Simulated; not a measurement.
An unnamed-code run: In2HgTe4; PBEsol (unnamed code), spin-orbit coupling left out.

Input:

Unnamed-code input:
```yaml
crystal:
  lattice:
    - [-3.1157022918, 3.1157022918, 6.2023205335]
    - [3.1157022918, -3.1157022918, 6.2023205335]
    - [3.1157022918, 3.1157022918, -6.2023205335]
  atoms:
    - { symbol: In, position: [0.75, 0.25, 0.5] }
    - { symbol: Hg, position: [0, 0, 0] }
    - { symbol: Te, position: [0.361454652, 0.421014276, 0.5029724534] }
    - { symbol: Te, position: [0.578985724, 0.0819581774, 0.9404403761] }
    - { symbol: Te, position: [0.9180418226, 0.8584821987, 0.4970275466] }
    - { symbol: Te, position: [0.1415178013, 0.638545348, 0.0595596239] }
    - { symbol: In, position: [0.5, 0.5, 0] }
basis: { ecutwfc: 420, ecutrho_ratio: 4, xc_grid: 2, fft_grid_basis: typed }
kpoints: { mp_grid: { grid: [8, 8, 8] } }
hamiltonian:
  xc: pbesol
  dispersion: none
  pseudopotentials: { kind: paw }
scf: { occupations: { method: fermi_dirac, width: 0.05 }, convergence: { dr2_threshold: 0.0000000007 } }
output: { forces: true, stress: true }
checkpoint: { write: state.ck, write_every: 1000 }
```

Output:

```
WARN dft: RAYON_NUM_THREADS=2 ignored (pool sized by the plan → 2); use --threads N
Pseudopotentials: kind: paw
Pseudopotential: In, paw, valence charge 13
Pseudopotential: Hg, paw, valence charge 20
Pseudopotential: Te, paw, valence charge 16
Functional definition: PBEsol
Crystal: 7 atoms, lattice volume = 240.839 Å³
Basis set: ecut = 420 eV, 4749 PW (Γ), exchange–correlation on 108×108×108 points (8 copies of the dense FFT grid, shifted against one another)
Bands: 62, of which v1, the nominal top of the filled ones, is band 55 counted from 1 (54 counted from 0)
Symmetry: 4 space group operations
Space group: I-4 (ITA 82), of the structure as read, at distance tolerance 6.2e-5 Å
k-points: 78 of 512 (time reversal used)
PAW frozen core: In, regenerated for the run's functional, and the local potential with it
PAW frozen core: Hg, regenerated for the run's functional, and the local potential with it
PAW frozen core: Te, regenerated for the run's functional, and the local potential with it
Initial density: superposition of atomic densities (neutral atoms: chi_scale 0, normalization atom), corrected by the library's trained network
Initial wavefunctions: pseudopotential atomic-orbital guess
Eigensolver: davidson
Functional: x = pbesol(κ = 0.804, μ = 0.12345679012345678), c = pbesol(β = 0.046)
SCF iter   1: F=—  HF=-52326.690561 eV  |F-HF|=—  |Δ(HF+E_count)|=         —  Δρ=2.91e-3  dr2=2.46e-2  ethr=1.77e-3  ⟨swp⟩=6.8  Hψ=18554  notcnv=0  defer=1
all-band conjugate gradients solve this SCF's bands
preconditioner: auto → Resta (q_TF=auto, 2.394 Å⁻¹)
SCF iter   2: F=—  HF=-52326.684121 eV  |F-HF|=—  |Δ(HF+E_count)|=   6.44e-3  Δρ=1.28e-3  dr2=5.09e-3  ethr=2.24e-5  ⟨swp⟩=2.0  Hψ=8279  notcnv=0  defer=62
SCF iter   3: F=—  HF=-52326.683820 eV  |F-HF|=—  |Δ(HF+E_count)|=   3.00e-4  Δρ=3.09e-4  dr2=3.25e-4  ethr=4.63e-6  ⟨swp⟩=3.0  Hψ=8687  notcnv=0  defer=62
SCF iter   4: F=—  HF=-52326.683999 eV  |F-HF|=—  |Δ(HF+E_count)|=   1.78e-4  Δρ=1.24e-4  dr2=5.95e-5  ethr=2.96e-7  ⟨swp⟩=2.0  Hψ=8687  notcnv=0  defer=62
SCF iter   5: F=—  HF=-52326.684010 eV  |F-HF|=—  |Δ(HF+E_count)|=   1.17e-5  Δρ=3.26e-5  dr2=3.68e-6  ethr=5.41e-8  ⟨swp⟩=2.0  Hψ=8687  notcnv=0  defer=62
SCF iter   6: F=—  HF=-52326.684075 eV  |F-HF|=—  |Δ(HF+E_count)|=   6.49e-5  Δρ=1.13e-5  dr2=3.37e-7  ethr=3.35e-9  ⟨swp⟩=2.0  Hψ=7128  notcnv=0  defer=62
SCF iter   7: F=—  HF=-52326.684076 eV  |F-HF|=—  |Δ(HF+E_count)|=   4.01e-7  Δρ=3.20e-6  dr2=2.94e-8  ethr=3.06e-10  ⟨swp⟩=2.0  Hψ=7128  notcnv=0  defer=62
SCF iter   8: F=—  HF=-52326.684076 eV  |F-HF|=—  |Δ(HF+E_count)|=   4.38e-8  Δρ=1.07e-6  dr2=3.02e-9  ethr=2.67e-11  ⟨swp⟩=2.0  Hψ=7128  notcnv=0  defer=62
SCF iter   9: F=-52326.684076 eV  HF=-52326.684076 eV  |F-HF|=1.02e-10  |Δ(HF+E_count)|=  8.44e-10  Δρ=3.24e-7  dr2=3.24e-10  ethr=1.00e-12  ⟨swp⟩=5.0  Hψ=17462  notcnv=0
SCF 1 converged in 9 iterations: F = -52326.684076 eV  dr2 = 3.24e-10
SCF converged after 9 iterations
Free energy (F): -52326.684076 eV
Harris-Foulkes:  -52326.684076 eV  (|F-HF|=1.02e-10)
Internal energy: -52326.684034 eV  (E = F + TS)
E sigma→0 (E₀):  -52326.684055 eV
Entropy (-TS):   -0.000042 eV (-0.006 meV/atom)
Fermi energy:    7.804141 eV
--- Per-component energies (eV) ---
  E_band       = -1742.088496
  E_kinetic    = 1812.468558
  E_local      = -11771.882843  (includes V_loc(G=0)·N_el)
  E_nonlocal   = -417.715182
  E_hartree    = 6041.332249
  E_xc         = -1137.916087
  E_vxc        = -876.240832  (∫ρ·V_xc dr)
  E_paw        = -36308.453923  (= ΣΔE_a)
  E_vpaw       = -2571.382384  (= ΣTr[D̂ρ^β])
  E_aug_tail   = 0.000199  (compensation charges beyond the density's cutoff)
  E_ewald      = -10546.816720
  E_core_change = 2.299717  (= ΣΔE_core)
  E_smearing   = -0.000042  (= −TS)
  E_closure    = -0.000000  (closes the sum)
  Σ components = -52326.684076   (vs F -52326.684076, Δ=0.00e0)
  [band-id]    e_kinetic+e_local+e_nonlocal+2·e_hartree+e_vxc+e_vpaw+e_augmentation_tail = -1742.087988   (vs E_band -1742.088496, Δ=5.09e-4)
--- Forces (eV/Å), atoms counted from 1 ---
  atom   1  In    -0.00000000    -0.00000000     0.00000000
  atom   2  Hg     0.00000000     0.00000000     0.00000000
  atom   3  Te     0.00025676    -0.00138769     0.00112371
  atom   4  Te    -0.00138769    -0.00025676    -0.00112371
  atom   5  Te    -0.00025676     0.00138769     0.00112371
  atom   6  Te     0.00138769     0.00025676    -0.00112371
  atom   7  In     0.00000000     0.00000000     0.00000000
  max |Σ_I F_I| component: 1.30e-17 eV/Å
--- Stress (GPa, compression-positive) ---
        0.001381       0.000000      -0.000000
       -0.000000       0.001381      -0.000000
       -0.000000      -0.000000      -0.007108
  P = ⅓ Tr σ = -0.0014 GPa (-0.014 kbar)
  The stress holds the Pulay correction. Without it, at fixed plane waves, as pw.x and ABINIT print it: P = -0.0312 GPa
  The stress includes an estimate of the error left by incomplete SCF convergence (largest component -0.0001 GPa).
--- Band table ---
  band table: none
```

Spin-orbit coupling, missing from the scalar runs, can matter with Hg and Te. No phonon test of stability was made. The cell is In$_{2}$HgTe$_{4}$ (space group I-4, No. 82).
